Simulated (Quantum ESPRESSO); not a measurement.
Output of a Quantum ESPRESSO run (abridged):

```
     file Nb.pbe-spn-kjpaw_psl.0.3.0.UPF: wavefunction(s)  4S 4P renormalized
     G-vector sticks info
     --------------------
     sticks:   dense  smooth     PW     G-vecs:    dense   smooth      PW
     Sum         931     475    151                49597    17535    2917

     bravais-lattice index     =            4
     lattice parameter (alat)  =       5.8336  a.u.
     unit-cell volume          =     367.5490 (a.u.)^3
     number of atoms/cell      =            6
     number of atomic types    =            3
     number of electrons       =        37.00
     number of Kohn-Sham states=           23
     kinetic-energy cutoff     =      50.0000  Ry
     charge density cutoff     =     400.0000  Ry
     scf convergence threshold =      1.0E-10
     mixing beta               =       0.7000
     number of iterations used =            8  plain     mixing
     Exchange-correlation= PBESOL
                           (   1   4  10   8   0   0   0)

     crystal axes: (cart. coord. in units of alat)
               a(1) = (   1.000000   0.000000   0.000000 )
               a(2) = (  -0.500000   0.866025   0.000000 )
               a(3) = (   0.000000   0.000000   2.137793 )

     reciprocal axes: (cart. coord. in units 2 pi/alat)
               b(1) = (  1.000000  0.577350 -0.000000 )
               b(2) = (  0.000000  1.154701  0.000000 )
               b(3) = (  0.000000 -0.000000  0.467772 )

     ./ti_pbe_v1.4.uspp.F.UPF
     Pseudo is Ultrasoft + core correction, Zval = 12.0
     Using radial grid of  851 points,  6 beta functions with:
     Q(r) pseudized with  6 coefficients,  rinner =    1.000   1.000   1.000
                                                       1.000   1.000

     ./Nb.pbe-spn-kjpaw_psl.0.3.0.UPF
     Pseudo is Projector augmented-wave + core cor, Zval = 13.0
     Shape of augmentation charge: PSQ
     Using radial grid of 1227 points,  6 beta functions with:
     Q(r) pseudized with 0 coefficients

     ./b_pbe_v1.4.uspp.F.UPF
     Pseudo is Ultrasoft + core correction, Zval =  3.0
     Using radial grid of  781 points,  4 beta functions with:
     Q(r) pseudized with  8 coefficients,  rinner =    1.100   1.100   1.100

     atomic species   valence    mass     pseudopotential
     Ti               12.00    47.86700     Ti( 1.00)
     Nb               13.00    92.90640     Nb( 1.00)
     B                 3.00    10.81000     B ( 1.00)

     24 Sym. Ops., with inversion, found

   Cartesian axes

     site n.     atom                  positions (alat units)
         1        Ti     tau(   1) = (   0.0000000   0.0000000   1.0688964  )
         2        Nb     tau(   2) = (   0.0000000   0.0000000   0.0000000  )
         3        B      tau(   3) = (   0.0000000   0.5773503   1.5836128  )
         4        B      tau(   4) = (   0.5000000   0.2886751   0.5541800  )
         5        B      tau(   5) = (   0.5000000   0.2886751   1.5836128  )
         6        B      tau(   6) = (   0.0000000   0.5773503   0.5541800  )

     number of k points=    42  Fermi-Dirac smearing, width (Ry)=  0.0073
                       cart. coord. in units 2pi/alat
        k(    1) = (   0.0000000   0.0000000   0.0000000), wk =   0.0050000
        k(    2) = (   0.0000000   0.0000000   0.1169430), wk =   0.0100000
        k(    3) = (   0.0000000   0.0000000  -0.2338861), wk =   0.0050000
   [... 39 lines left out ...]

     Dense  grid:    49597 G-vectors     FFT dimensions: (  40,  40,  80)

     Smooth grid:    17535 G-vectors     FFT dimensions: (  27,  27,  60)

     Initial potential from superposition of free atoms

     starting charge      35.9967, renormalised to      37.0000

     negative rho (up, down):  1.027E-03 0.000E+00

     Self-consistent Calculation

     iteration #  1     ecut=    50.00 Ry     beta= 0.70
     Davidson diagonalization with overlap
     ethr =  1.00E-02,  avg # of iterations =  2.0

     negative rho (up, down):  6.410E-05 0.000E+00

     total energy              =    -463.57040858 Ry
     estimated scf accuracy    <      15.21526612 Ry

     iteration #  2     ecut=    50.00 Ry     beta= 0.70
     Davidson diagonalization with overlap
     ethr =  1.00E-02,  avg # of iterations = 11.1

     negative rho (up, down):  1.130E-04 0.000E+00

     total energy              =    -448.28406036 Ry
     estimated scf accuracy    <     251.49924755 Ry

     iteration #  3     ecut=    50.00 Ry     beta= 0.70
     Davidson diagonalization with overlap
     ethr =  1.00E-02,  avg # of iterations =  6.2

     negative rho (up, down):  1.523E-04 0.000E+00

     total energy              =    -475.17529913 Ry
     estimated scf accuracy    <       1.80281664 Ry

   [... 10 blocks of this kind left out ...]

     iteration # 14     ecut=    50.00 Ry     beta= 0.70
     Davidson diagonalization with overlap
     ethr =  2.12E-10,  avg # of iterations =  2.5

     negative rho (up, down):  5.272E-04 0.000E+00

     total energy              =    -475.03427517 Ry
     estimated scf accuracy    <          2.4E-09 Ry

     iteration # 15     ecut=    50.00 Ry     beta= 0.70
     Davidson diagonalization with overlap
     ethr =  6.46E-12,  avg # of iterations =  4.5

     negative rho (up, down):  5.272E-04 0.000E+00

     End of self-consistent calculation

          k = 0.0000 0.0000 0.0000 (  2225 PWs)   bands (ev):

   -40.5138 -39.0125 -17.0355 -16.6191 -16.6191 -15.3620 -14.7487 -14.7487
     2.6843   4.7549   8.4258  13.0349  13.0349  13.1796  13.7538  15.2339
    15.2339  15.5445  15.5445  16.1326  16.1326  17.6525  18.0392

          k = 0.0000 0.0000 0.1169 (  2230 PWs)   bands (ev):

   -40.5137 -39.0125 -17.0315 -16.6190 -16.6190 -15.3676 -14.7488 -14.7488
     2.9047   4.3070   9.0657  11.9783  13.1914  13.1914  14.5306  14.5306
    14.7775  15.7701  15.7701  17.0277  17.0277  17.2258  17.4258

   [... 40 blocks of this kind left out ...]

     the Fermi energy is    16.6014 ev

!    total energy              =    -475.03427518 Ry
     estimated scf accuracy    <          8.2E-11 Ry
     smearing contrib. (-TS)   =      -0.00400430 Ry
     internal energy E=F+TS    =    -475.03027088 Ry

     The total energy is F=E-TS. E is the sum of the following terms:
     one-electron contribution =     -37.26480932 Ry
     hartree contribution      =      40.60708329 Ry
     xc contribution           =     -58.64596801 Ry
     ewald contribution        =    -215.15280353 Ry
     one-center paw contrib.   =    -204.57377331 Ry

     convergence has been achieved in  15 iterations

     negative rho (up, down):  5.272E-04 0.000E+00

     Forces acting on atoms (cartesian axes, Ry/au):

     atom    1 type  1   force =     0.00000000    0.00000000    0.00000000
     atom    2 type  2   force =    -0.00000000    0.00000000   -0.00000000
     atom    3 type  3   force =     0.00000000   -0.00000000    0.00391361
     atom    4 type  3   force =    -0.00000000   -0.00000000   -0.00391361
     atom    5 type  3   force =    -0.00000000   -0.00000000    0.00391361
     atom    6 type  3   force =     0.00000000    0.00000000   -0.00391361

     Total force =     0.007827     Total SCF correction =     0.000001

     negative rho (up, down):  5.272E-04 0.000E+00
          total   stress  (Ry/bohr**3)                   (kbar)     P=     -106.96
  -0.00069086   0.00000000   0.00000000         -101.63        0.00        0.00
   0.00000000  -0.00069086   0.00000000            0.00     -101.63        0.00
   0.00000000   0.00000000  -0.00079960            0.00        0.00     -117.62

   JOB DONE.
```

Task: Write an input that gives this output.

Result: Other spellings and defaults could give the same log, and not every line can be read from it. The input that was run (DFT, PBEsol, plane waves, SSSP 1.1.2 efficiency (PBE) pseudopotentials):

```fortran
&control
   calculation = 'scf'
   prefix = 'run'
   outdir = './out'
   pseudo_dir = './'
   tprnfor = .true.
   tstress = .true.
/
&system
   ibrav = 4
   celldm(1) = 5.8336407996
   celldm(3) = 2.137792796465
   nat = 6
   ntyp = 3
   ecutwfc = 50
   ecutrho = 400
   occupations = 'smearing'
   smearing = 'fd'
   degauss = 0.0073499
   input_dft = 'pbesol'
/
&electrons
   conv_thr = 1.0d-10
   mixing_beta = 0.7
/
ATOMIC_SPECIES
Ti    47.8670  ti_pbe_v1.4.uspp.F.UPF
Nb    92.9064  Nb.pbe-spn-kjpaw_psl.0.3.0.UPF
B     10.8100  b_pbe_v1.4.uspp.F.UPF
ATOMIC_POSITIONS angstrom
Ti    0.0000000000    0.0000000000    3.2997150000
Nb    0.0000000000    0.0000000000    0.0000000000
B     0.0000000000    1.7822974674    4.8886597611
B     1.5435148839    0.8911487337    1.7107702389
B     1.5435148839    0.8911487337    4.8886597611
B     0.0000000000    1.7822974674    1.7107702389
K_POINTS automatic
10 10 4  0 0 0
```

The starting cell comes from a database of computed structures (which also holds hypothetical and non-ambient phases and stackings), without a prior relaxation at this level. Its lattice was rescaled by a random factor within 2.5 % of one. Spin polarisation is off. With a pressure of about -11 GPa the cell is away from its equilibrium volume at this level.
